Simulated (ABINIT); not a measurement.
**Equation of state of rock-salt MgO (space group 225): energy against volume (ABINIT, LDA)**

```xyz
2
Lattice="0.0000 2.0231 2.0231 2.0231 0.0000 2.0231 2.0231 2.0231 0.0000" Properties=species:S:1:pos:R:3 pbc="T T T"
Mg     0.0000     0.0000     0.0000
O      2.0231     2.0231     2.0231
```

Level of theory: LDA (PW92), norm-conserving pseudopotentials (PseudoDojo nc-sr-04 LDA standard) (plane waves; ABINIT). Settings: pseudos = [Mg.upf, O.upf]; ecut = 110 Ry; occopt = 3; tsmear = 0.00036749 Ha; ngkpt = 14 14 14; nshiftk = 1; shiftk = 0 0 0; potentials = PseudoDojo nc-sr-04 LDA standard; nband = 13; kptopt = 1; nstep = 100; toldfe = 1e-09 Ha. The cell above is the first row's. The rows scale it uniformly. In all rows fractional positions and the k mesh are held. E is the free energy at the stated smearing, counted from the lowest row.

| V (Å^3/atom) | E (meV/atom) |
|---|---|
| 8.281 | 35.58 |
| 8.461 | 19.27 |
| 8.641 | 8.25 |
| 8.821 | 1.98 |
| 9.001 | 0.00 |
| 9.181 | 1.90 |
| 9.361 | 7.29 |
| 9.541 | 15.85 |
| 9.721 | ? |

Problem. Using the third-order Birch-Murnaghan form, a cubic in V^(-2/3), estimate the missing E at V = 9.721 from the other rows, showing the fit.

Solution. With u = V^(-2/3) - 0.233, the rows have u = 0.011312, 0.007835, 0.004478, 0.001237, -0.001897, -0.004927, -0.007860, -0.010701. Least squares gives E = 0.719 + 765.54·u + 204186·u² + 49178·u³. Residuals (row less fit): 0.002, -0.005, 0.004, 0.001, -0.001, 0.002, -0.003, 0.002; standard error 0.004 (degrees of freedom: 4). Its minimum lies at u = -0.001876, so V0 = (0.231124)^(-3/2) = 9.000. There d²E/du² = 407800 and d³E/du³ = 295100, so B0 = (4/9) × 9.000^(-7/3) × 407800 × 0.160218 = 172 GPa (the last factor turns the table's units into GPa), and B0' = 4 + (2/3) × 0.231124 × (295100)/407800 = 4.1. The program's pressures in the fitted runs (not shown) pass through zero at V = 9.00, 0.00 % from this V0. At the withheld row, u = -0.013454, so E = 0.719 + 765.54 × (-0.013454) + 204186 × (-0.013454)² + 49178 × (-0.013454)³ = 27.259 meV/atom. The calculation gives 27.25 meV/atom, 0.009 meV/atom below the prediction (under 0.05 % of the range of E in the table). The row lies outside the fitted rows, so this is an extrapolation. From the scatter of the fitted rows alone, a prediction at this place has a standard error of 0.010 meV/atom, so the miss is 0.9 times that.

Carrying the step between the two nearest rows on in a straight line would have given 24.41, off by 2.84; series whose last step already gives the withheld value aren't shown. The scan was laid around a cell of about the measured size, scaled by a guess for this functional. The runs keep the symmetry of the cell, so they don't test it for distortions. Cutoffs and mesh are single choices, not tested for convergence of this quantity. Series with a scatter that would blur these digits, or in which a gap closes, are not shown. Nor are scans whose minimum lies at an end fitted in this form.
